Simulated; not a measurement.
Base system: TiB₂ (space group P6/mmm, No. 191; a = 2.994 Å, c = 3.160 Å).

Computed with plane-wave PAW DFT at the LDA level (unnamed code 420 eV), no spin-orbit coupling.

For the base:

The band gap is zero and the pressure is 0.0 GPa.

Now apply this change: the cell is scaled by 0.9850 in all directions, atoms relaxed at fixed cell.

Task: Predict the new band gap, pressure and energy relative to the base.

Result: The band gap is still zero; the pressure (mean of the normal stresses, compression positive) goes from zero to 13.9 GPa; the energy grows by 15 meV/atom.

The mesh was chosen for an insulator and is coarse for the gapless case. The cells carry an imposed strain or load. No phonon test of stability was made. The final runs are not spin-polarised.
